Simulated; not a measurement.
System: rock-salt LaN. Method: PBEsol+SOC (plane waves, PAW).

Settings: plane-wave cutoff 520 eV, 12×12×12 k mesh, Fermi–Dirac smearing 0.01 eV, PAW data made under PBE.

Cell (relaxed at this level):

```cif
data_LaN
_chemical_formula_sum 'La1 N1'
_space_group_name_H-M_alt 'P 1'
_space_group_IT_number 1
_cell_length_a 3.71306
_cell_length_b 3.71306
_cell_length_c 3.71306
_cell_angle_alpha 60.000
_cell_angle_beta 60.000
_cell_angle_gamma 60.000
loop_
_space_group_symop_operation_xyz
  'x, y, z'
loop_
_atom_site_label
_atom_site_type_symbol
_atom_site_fract_x
_atom_site_fract_y
_atom_site_fract_z
_atom_site_occupancy
La1 La 0.00000 0.00000 0.00000 1
N1 N 0.50000 0.50000 0.50000 1
```

**Question.** Estimate the bulk modulus and pressure derivative B′ of the bulk modulus that the calculation returns.

**Answer.** 
* **bulk modulus**: 129 GPa
* **pressure derivative B′ of the bulk modulus**: 3.3

The run finds no gap.

Static lattice: no zero-point or thermal effects.

It cost roughly 2.9 core-minutes of CPU time.
